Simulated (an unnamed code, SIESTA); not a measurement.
One structure in several programs: LaSiNi (I4_1md, 6 atoms in the cell)

Self-consistent single point, at a second geometry (lattice scaled by 0.98). First geometry:

```
LaSiNi
1.0
   -2.08966     2.08966     6.97619
    2.08966    -2.08966     6.97619
    2.08966     2.08966    -6.97619
La Si Ni
2 2 2
Cartesian
  0.00000   0.00000  10.48982
  0.00000   2.08966   0.02553
  0.00000   0.00000   4.62954
  2.08966   0.00000   1.14144
  0.00000   2.08966   5.75731
  0.00000   0.00000   2.26922
```

Shared settings, as the unnamed code writes them: kpoints.mp_grid.grid = 7 7 7; scf.occupations.method = fermi_dirac; scf.occupations.width = 0.1 eV. Potentials and cutoffs stand in the table.

```json
[
 {"code": "SIESTA", "model": "GGA PBEsol, numerical atomic orbitals TZP, PseudoDojo PBEsol standard norm-conserving potentials (rewritten from UPF to PSML)", "ΔF from the first geometry (meV/atom)": "-2.3", "pressure (GPa)": "2.87", "largest force (eV/Å)": "0.069", "cutoff": "grid 400 Ry"},
 {"code": "unnamed code", "model": "PBEsol, PAW files made with PBE", "ΔF from the first geometry (meV/atom)": "1.4", "pressure (GPa)": "3.42", "largest force (eV/Å)": "0.038", "cutoff": "420 eV"}
]
```

Size of the force on each atom (eV/Å): Sizes of forces hide their directions.

| code | La1 | La2 | Si3 | Si4 | Ni5 | Ni6 |
|---|---|---|---|---|---|---|
| SIESTA | 0.051 | 0.051 | 0.069 | 0.069 | 0.022 | 0.022 |
| unnamed code | 0.010 | 0.010 | 0.038 | 0.038 | 0.028 | 0.028 |

On the unnamed code's run: spin polarisation is off.

The spread over the programs that give each value: ΔF from the first geometry within 3.7 meV/atom; pressure within 0.55 GPa; largest force within 0.031 eV/Å.

SIESTA uses small atom-centred bases, whose incompleteness enters pressures, forces and empty levels differently from a plane-wave cutoff. The unnamed code's pressure is given at a fixed set of plane waves, as the other plane-wave codes print theirs.

The starting cell comes from a database of computed structures (which also holds hypothetical and non-ambient phases and stackings), without a prior relaxation at this level. Its lattice was rescaled by a random factor within 2.5 % of one. For this run, on top of that: lattice scaled by 0.98.

Keys are those of the unnamed code.
